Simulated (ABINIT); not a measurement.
ABINIT run on CdAg (R-3m, 2 atoms in the cell): self-consistent single point.

Level of theory: LDA (PW92), PAW (JTH v2.0 LDA PAW) (plane waves; ABINIT 10.0.3).

The change in words: lattice scaled by 0.98. Reference geometry:
```
CdAg
1.0
    1.47505     0.85162     4.67050
   -1.47505     0.85162     4.67050
    0.00000    -1.70324     4.67050
Cd Ag
1 1
Direct
  0.50000   0.50000   0.50000
  0.00000   0.00000   0.00000
```

Reference input (self-consistent single point, DFT, LDA (PW92), plane waves, PAW (JTH v2.0 LDA PAW)): pseudos = [Cd.LDA_PW-JTH.xml, Ag.LDA_PW-JTH.xml]; ecut = 20 Ha; pawecutdg = 40 Ha; pawxcdev = 0; ixc = 7; occopt = 3; tsmear = 0.05 eV; ngkpt = 10 10 10; nshiftk = 1; shiftk = 0 0 0; potentials = JTH v2.0 LDA PAW; nband = 17. This run's input differs from it in these lines:

```diff
@@ -3,7 +3,7 @@
 pseudos "Cd.LDA_PW-JTH.xml, Ag.LDA_PW-JTH.xml"
-acell 9.3945483386 9.3945483386 9.3945483386
+acell 9.2066575269 9.2066575269 9.2066575269
 rprim
-         0.2967087656    0.1713048857    0.9394778042
-        -0.2967087656    0.1713048857    0.9394778042
-         0.0000000000   -0.3426097714    0.9394778042
+         0.2967087837    0.1713049505    0.9394777867
+        -0.2967087837    0.1713049505    0.9394777867
+         0.0000000000   -0.3426097378    0.9394778164
 natom 2
@@ -13,3 +13,3 @@
 xcart
-         0.0000000000   -0.0000000000    7.0057530000
+         0.0000000000    0.0000003975    6.8656380000
          0.0000000000    0.0000000000    0.0000000000
```

Log, with long lists cut:

```
 wfconv:    17 bands initialized randomly with npw=   952, for ikpt=    19
 wfconv:    17 bands initialized randomly with npw=   954, for ikpt=    20
 wfconv:    17 bands initialized randomly with npw=   955, for ikpt=    21
 wfconv:    17 bands initialized randomly with npw=   959, for ikpt=    22
 wfconv:    17 bands initialized randomly with npw=   956, for ikpt=    23
   [... 23 lines left out ...]
 wfconv:    17 bands initialized randomly with npw=   958, for ikpt=    47
 wfconv:    17 bands initialized randomly with npw=   957, for ikpt=    48
 wfconv:    17 bands initialized randomly with npw=   958, for ikpt=    49
 wfconv:    17 bands initialized randomly with npw=   959, for ikpt=    50
_setup2: Arith. and geom. avg. npw (full set) are     954.847     954.816

--- !ERROR
src_file: m_paw_sphharm.F90
src_line: 3364
mpi_rank: 0
message: |
    Error during determination of symetries!
    Action: check your input file:
    unit cell vectors and/or atoms positions
    have to be given with a better precision.
...

 abinit_abort: decision taken to exit. Check above messages for more info
Abort(13) on node 0 (rank 0 in comm 0): application called MPI_Abort(MPI_COMM_WORLD, 13) - process 0

--- !ERROR
src_file: m_paw_sphharm.F90
src_line: 3364
mpi_rank: 0
message: |
    Error during determination of symetries!
    Action: check your input file:
    unit cell vectors and/or atoms positions
    have to be given with a better precision.
...
```

The program stopped before any SCF iteration. The cause is not the compression itself: the scaled lattice vectors and positions were written with rounded digits, so they fulfil the threefold symmetry less exactly than those of the reference input.

The starting cell comes from a database of computed structures (which also holds hypothetical and non-ambient phases and stackings), without a prior relaxation at this level. Its lattice was rescaled by a random factor within 2.5 % of one. For this run, on top of that: lattice scaled by 0.98.
